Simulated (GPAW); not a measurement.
GPAW run on SiC (P6_3mc, 8 atoms in the cell): self-consistent single point.

Method: PBE, GPAW PAW datasets PBE (gpaw-data 1.0.1) (plane waves; GPAW).

The change in words: lattice scaled by 0.98. Reference geometry:
```
SiC
1.0
    3.02814     0.00000     0.00000
   -1.51407     2.62245     0.00000
    0.00000     0.00000     9.91336
Si C
4 4
Direct
  0.00000   0.00000   0.00000
  0.00000   0.00000   0.50000
  0.66667   0.33333   0.75018
  0.33333   0.66667   0.25018
  0.00000   0.00000   0.81216
  0.00000   0.00000   0.31216
  0.66667   0.33333   0.56329
  0.33333   0.66667   0.06329
```

Reference input (self-consistent single point, DFT PBE, plane waves, GPAW PAW datasets PBE (gpaw-data 1.0.1)): mode = pw; ecut = 950 eV; xc = PBE; kpts = 12 12 4; mesh shift (steps) = 0 0 0; occupations.name = methfessel-paxton; occupations.width = 0.2 eV; occupations.order = 0; nbands = -14; convergence.forces = 0.001 eV/Å; symmetry.symmorphic = false; symmetry.tolerance = 0.0005. This run's input differs from it in these lines:

```diff
@@ -5,5 +5,5 @@
 atoms = Atoms(['Si', 'Si', 'Si', 'Si', 'C', 'C', 'C', 'C'],
-              cell=[[3.028141, 0.000000, 0.000000],
-                    [-1.514071, 2.622447, 0.000000],
-                    [0.000000, 0.000000, 9.913358]],
+              cell=[[2.967578, 0.000000, 0.000000],
+                    [-1.483790, 2.569998, 0.000000],
+                    [0.000000, 0.000000, 9.715091]],
               scaled_positions=[[0.000000, 0.000000, 0.000000],
```

Output, abridged:

```
     iter     time        total  log10-change:
                         energy   eigst   dens  force
iter:   1 --:--:--   -66.483193
iter:   2 --:--:--   -64.811651   -1.85  -0.55
iter:   3 --:--:--   -58.876659   -0.35  -0.60
iter:   4 --:--:--   -58.943760   -1.44  -1.10
iter:   5 --:--:--   -58.958759   -1.42  -1.26
iter:   6 --:--:--   -58.929992   -2.86  -1.75
iter:   7 --:--:--   -58.940401   -2.39  -1.83
iter:   8 --:--:--   -58.923598   -2.25  -1.89
iter:   9 --:--:--   -58.917633   -2.79  -2.12
iter:  10 --:--:--   -58.914562c  -3.72  -2.34
iter:  11 --:--:--   -58.914559c  -6.45  -3.55
iter:  12 --:--:--   -58.914558c  -7.16  -3.55
iter:  13 --:--:--   -58.914557c  -7.20  -3.55
iter:  14 --:--:--   -58.914557c  -7.05  -3.64
iter:  15 --:--:--   -58.914558c  -7.66c -3.74
iter:  16 --:--:--   -58.914555c  -6.84  -3.84
iter:  17 --:--:--   -58.914555c  -9.15c -4.93c
iter:  18 --:--:--   -58.914555c -10.59c -5.14c -3.74c
Converged after 18 iterations.

Dipole moment: (0.000000, -0.000000, -3.013131) |e|*Ang

Energy contributions relative to reference atoms: (reference = -35655.889463)

Kinetic:       +114.300877
Potential:      -92.411069
External:        +0.000000
XC:             -80.688040
Entropy (-ST):   -0.000000
Local:           -0.116323
SIC:             +0.000000
--------------------------
Free energy:    -58.914555
Extrapolated:   -58.914555

Showing only first 2 kpts
 Kpt  Band  Eigenvalues  Occupancy
  0    14      9.64576    2.00000
  0    15      9.64581    2.00000
  0    16     15.70528    0.00000
  0    17     16.27216    0.00000

  1    14      9.58939    2.00000
  1    15      9.58944    2.00000
  1    16     15.75881    0.00000
  1    17     16.13087    0.00000

Fermi level: 10.56487

Gap: 2.201 eV
Transition (v -> c):
   [... lines left out ...]
Direct gap: 3.351 eV
   [... lines left out ...]
  2 Si    0.00000   -0.00000    0.03048
  3 Si   -0.00000    0.00000    0.03048
  4 C     0.00000    0.00000    0.24694
  5 C     0.00000   -0.00000    0.24694
  6 C    -0.00000   -0.00000   -0.40043
  7 C     0.00000   -0.00000   -0.40043

Stress tensor:
    -0.224121    -0.000000     0.000000
    -0.000000    -0.224121     0.000000
     0.000000     0.000000    -0.226992
Stress (GPa, Voigt): [-35.9081 -35.9081 -36.3681   0.       0.      -0.    ]
```

The run converged in 18 iterations. GPAW prints stress with tension positive. Against the reference run the free energy rises by 95.4 meV/atom and the largest force goes from 0.369 to 0.400 eV/Å.

At such cutoffs GPAW's stress carries a finite-basis (Pulay) error, which enters relaxed cells too; its log prints stress with tension positive.

The starting cell was generated: these elements placed on a structure prototype, without a prior relaxation; it need not be a known phase or ordering of this composition. Its lattice was rescaled by a random factor within 2.5 % of one. For this run, on top of that: lattice scaled by 0.98. The log's line on a gap gives a spacing of levels on this mesh, which the program prints for metals too.

Cost on one core of a shared machine: roughly 2 min.
